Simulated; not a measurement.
Take AgCl in the rock salt structure (space group Fm-3m, No. 225; a = 5.611 Å) as the base. Axes: x, y, z lie along the cube axes.

The values are results of PBE (PAW, scalar-relativistic without spin-orbit coupling), not measurements.

Base values:

| Quantity | Result |
|---|---|
| Valley order | Γ 0.92 eV |
| Smallest direct gap | 2.88 eV |
| Shortest interatomic distance | 2.806 Å |

Now apply this change: uniaxial strain ε_zz = −1.50 %, all other strain components held at zero, atoms relaxed at fixed cell.

How does this affect the valley order?

The valley order (the lowest conduction-band minima on the path, energy above the VBM, named in the base's zone) goes from Γ 0.92 eV to Γ 0.87 eV; X along [001] 2.36 eV; X along [100] 2.37 eV.

What happens to the smallest direct gap?

The smallest direct gap rises by 0.043 eV, from 2.88 eV to 2.93 eV.

What does the calculation give for the energy relative to the base after the change?

The energy increases by 0.9 meV/atom.

What happens to the shortest interatomic distance?

The shortest interatomic distance drops by 0.042 Å, from 2.806 Å to 2.764 Å.

No phonon test of stability was made.
